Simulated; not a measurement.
Defect: interstitial Na in rutile SnO2, charge state +1. The step: a direct jump of one Na atom; the atom moves 3.41 Å along (0.50, 0.50, 0.00) of the unit cell; the moving atom starts with neighbours 2 O at 2.05, 4 O at 2.28; 2 Sn at 2.65 Å and ends with 2 O at 2.05, 4 O at 2.28; 2 Sn at 2.65 Å. DFT values are from the program (plane-wave PAW, 420 eV unless said) in a cell of 72 host sites, spin-restricted, static, with no finite-size correction. The charge state is imposed; whether it is stable for some Fermi level was not computed. Sites that were not tried may lie lower. For the PBE band: the saddle point's order was not checked, and it lies on a symmetry element of the cell, where a band can be held.

```tsv
Level	Forward barrier (eV)	Cost of the band or of the saddle's single point
CHGNet universal potential (has no charge state), its own band	1.90	-
PBE, one k-point at (0.250, 0.250, 0.250), band relaxed	2.73	roughly 40 core-minutes
PBE, a 2×2×2 k-point mesh shifted by half a step, same geometries	2.73	about 4 core-minutes (a rough figure)
r2SCAN at 500 eV, one k-point at (0.250, 0.250, 0.250), same geometries	?	roughly 120 core-seconds
```

Some entries are withheld; supply them.


- r2SCAN at 500 eV, one k-point at (0.250, 0.250, 0.250), same geometries, Forward barrier (eV): 2.74

The program is a code for electronic structure.
